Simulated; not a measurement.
Structure of liquid or glassy (it is in mid-quench) Si₂₆O₃₆C₈ (periodic cell): The frame is taken from the quench, at a set temperature of 2392 K (mean kinetic temperature of the ramp that ends there 2646 K), run with the CHGNet potential and a short-range wall. O atoms were pushed apart under 1.9 Å during the dynamics, to hinder bonds among them. The volume is set by the preparation, not predicted. It is a model cell: composition and starting density were chosen by hand, and all elements were melted together. Levels lie close to the Fermi energy in this frame, and no moments were tried. The stretch lasted under a few ps.

```xyz
70
Lattice="10.1941 0.0000 0.0000 0.0000 10.1941 0.0000 0.0000 0.0000 10.1941" Properties=species:S:1:pos:R:3 pbc="T T T"
Si     7.0917     8.7525     7.2641
Si     6.1667     7.0100     9.3216
Si    10.1212     9.6187     7.3541
Si     6.6747     5.6654     6.5460
Si     7.7725     8.9239     0.0530
Si     1.4708     9.1992     2.9769
Si     7.1877     0.9078     2.9605
Si     5.4585     1.7330     5.3448
Si     5.2780     4.2347     3.6289
Si     7.5723     6.0093     3.3853
Si     0.2272     2.6448     0.6676
Si     4.0045     8.2580     1.4637
Si     9.4214     1.8698     8.1236
Si     5.1137     8.9660     5.7950
Si     5.3631     3.1163     1.3706
Si     3.2596     2.1346     5.4850
Si     9.7197     6.9005     0.9921
Si     5.9677     8.0584     2.8399
Si     7.4796     4.2590     8.8467
Si     2.1579     2.6347     8.5302
Si     2.5062     5.0179     4.6155
Si     1.5309     2.0736     2.6897
Si     3.6813     5.5787     6.9649
Si     2.9500     8.2822     7.4438
Si     4.6584     4.0852     9.0057
Si     8.8292     0.7123     5.5304
O      7.9583     5.0058     7.2227
O      3.4506     9.5717     0.8529
O      8.7514     8.5452     6.6706
O      2.5117     3.7150     5.8315
O      4.7016     0.3604     5.4219
O      7.4797     6.0906     4.9986
O      6.6767     7.0406     7.6854
O      4.2083     7.7743     6.5732
O      2.8510     7.8738     2.4771
O      2.1307     8.7295     5.4869
O      5.5047     8.1144     4.4625
O      6.3129     3.3688     8.7738
O      7.8437     4.1030     3.0518
O      3.8131     4.8168     3.3535
O      9.0555     3.4628     9.3766
O      2.9666     6.3576     5.5319
O      6.5222     6.5686     2.3657
O      0.8090     2.6253     7.5668
O      8.4441     7.2452    10.1345
O      2.7690     6.7810     8.2169
O      6.6999     1.0131     0.2001
O      1.2577     8.6944     7.4434
O      8.3523     1.9560     6.9072
O      9.0763     0.1699     0.0543
O      6.5290     9.4806     8.7578
O     10.1492     2.5533     2.6840
O      5.0622     3.5609     5.1438
O      2.3068     0.4911     2.9929
O      7.8710     1.3939     4.3280
O      3.5049     2.3280     7.3089
O      6.8279     9.5023     3.1494
O      5.6879     1.3827     3.4297
O      6.8604     5.6605     9.6722
O      3.1900     9.5009     8.8252
O      1.1434     4.6716     0.3836
O      8.5900     6.0783     2.0613
C      0.5181     5.5699    10.0201
C      6.6772     3.7200     2.7213
C      7.1363     1.5118     1.1260
C      9.6562     1.2903     9.9946
C      2.7610     1.4440     9.8150
C      1.4812     8.6406     4.5862
C      2.0814     1.8037     0.7439
C      3.4596     0.0728     9.8511
```

Level of theory: PBE, scalar-relativistic without spin-orbit coupling (plane waves to 420 eV, PAW). Sampling: the zone centre alone; Fermi-Dirac width 0.1 eV; no spin polarisation. One k-point is coarse where levels lie close to the Fermi energy, as here: forces can move by some tenths of an eV/Å on a denser mesh.

Q: What static pressure (without the ions' kinetic part) does the frame have on this sampling and cutoff?

A: 1.99 GPa

Q: Give the DFT forces beside those of the CHGNet potential, and the mean absolute difference of the components.

A: 
```
atom     Fx     Fy     Fz  Fx CHGNet  Fy CHGNet  Fz CHGNet
----  -----  -----  -----  ---------  ---------  ---------
Si1   -0.54   0.50   0.15      -0.35       0.76       0.23
Si2   -1.97   1.59   1.17      -0.75       1.68       0.33
Si3   -1.15  -0.86  -0.53      -1.01      -1.03      -0.59
Si4   -1.10   0.27  -2.30       0.06       0.63      -1.81
Si5   -1.19   0.06   0.37      -0.54      -1.11      -0.70
Si6   -0.02   0.66  -6.40       1.44       0.27      -3.71
Si7   -2.18  -1.35  -0.04      -1.77      -1.19       0.20
Si8    4.07   3.15  -2.25       2.24       2.82      -2.53
Si9   -2.54  -0.12   2.52      -1.13      -0.07       1.66
Si10   4.27  -4.77  -0.15       3.54      -2.58      -1.23
Si11   0.61   0.19   1.18       0.40      -0.26       1.44
Si12   2.14  -2.97   1.29       1.52      -2.58       0.80
Si13   3.39   1.94   1.33       2.69       2.51       0.38
Si14   2.94  -0.07  -1.09       1.97      -0.90      -0.19
Si15   1.89  -0.01   0.92       1.49       0.10       1.20
Si16  -3.58   3.69   2.87      -1.33       2.91       2.91
Si17  -1.14  -0.28   1.72      -2.59      -1.07       1.06
Si18  -1.09   3.40   0.53      -0.59       2.35       1.16
Si19   8.62   5.71  -0.68       8.52       5.67      -0.09
Si20   3.25   0.19  -2.31       1.92      -0.29      -2.77
Si21  -0.40  -1.08  -1.30       0.64      -0.43       0.44
Si22   3.36  -1.49   0.33       1.64      -1.34      -1.14
Si23  -0.70   1.03   1.55      -1.38       2.10       0.65
Si24  -4.14  -1.33   5.19      -3.64      -0.29       4.37
Si25  -0.76  -0.43  -0.07       0.68      -0.84      -0.23
Si26  -0.74   2.18   0.47       0.08       1.56       0.56
O27    0.31  -2.75   3.37       0.46      -2.39       2.89
O28    0.09   4.39  -3.13      -0.35       4.57      -2.93
O29   -1.17   1.11   2.24      -0.87       1.04       2.03
O30    0.03   2.76  -2.44      -0.04       1.69      -3.76
O31   -1.80  -7.28   1.42      -1.88      -3.96       1.07
O32    0.01   0.56  -0.74      -0.10       0.18      -0.17
O33    0.52   2.55  -1.04       0.30       0.97      -1.04
O34    1.65   4.25   0.22       1.25       3.08      -0.30
O35   -2.06   0.56   1.38      -1.85       0.56       1.31
O36    5.04   1.05   5.14       5.99       0.64       5.35
O37   -0.77  -1.19  -0.81      -0.87      -0.76      -0.25
O38   -6.54  -4.22  -0.86      -6.84      -4.54      -0.50
O39    1.51   1.24   0.53      -0.60       0.52       1.00
O40   -1.92   1.17   0.62      -1.46       0.35       0.74
O41   -3.35   1.24  -1.92      -2.86       1.04      -1.68
O42   -0.05  -3.93   0.06      -0.40      -3.52      -0.54
O43   -4.33   2.90   0.54      -4.80       2.52       0.47
O44   -2.00  -1.66   1.32      -1.37      -1.53       1.57
O45    1.06   3.88  -1.09       0.76       3.85      -1.01
O46    1.30  -0.10  -1.90       1.21      -0.35      -1.42
O47   -1.14  -3.16  -4.11      -2.12      -2.00      -4.29
O48   -0.01   0.47   0.94       0.31       0.49       1.32
O49    0.44  -1.39  -1.16       0.26      -1.51      -0.65
O50    0.72  -1.76   0.65       0.88      -0.37      -0.14
O51    3.29  -2.14  -2.32       3.04      -1.97      -1.10
O52    0.90  -0.67  -2.74       0.80      -0.57      -2.09
O53    1.30  -0.67  -0.32       0.52      -1.51      -0.28
O54   -1.62   0.04   1.09      -1.82       0.51       0.74
O55    3.05   0.04   1.53       2.16       0.17       1.21
O56   -0.89  -1.49   0.35      -0.71      -1.29       1.05
O57    1.43  -2.07  -1.55       1.39      -1.85      -2.01
O58   -1.17   1.65   0.85      -1.78       2.06       1.04
O59    1.35  -5.51   0.21       1.08      -4.61       0.18
O60    1.09  -0.99  -2.01       0.55      -0.08      -1.03
O61   -0.93   2.47  -1.43      -0.36       1.41      -0.79
O62    4.03   1.08   0.85       5.10       1.12       1.04
C63    1.24  -1.87   1.48       0.66      -0.89       1.40
C64   -1.46   0.19  -2.40      -0.95      -0.54      -1.78
C65   -0.28   4.03   4.51       1.06       3.19       4.59
C66   -1.35  -1.98  -1.98      -1.46      -2.53      -0.54
C67    0.93  -2.74   1.05      -0.35      -1.31       1.18
C68   -3.37  -2.40  -2.27      -5.09      -1.13      -4.76
C69   -3.38   1.49   1.83      -1.46       1.18       0.69
C70   -3.00   1.01  -0.41      -1.16      -1.27      -0.21
```
(forces in eV/Å)
Mean absolute difference 0.624 eV/Å against an r.m.s. DFT component of 2.30 eV/Å.
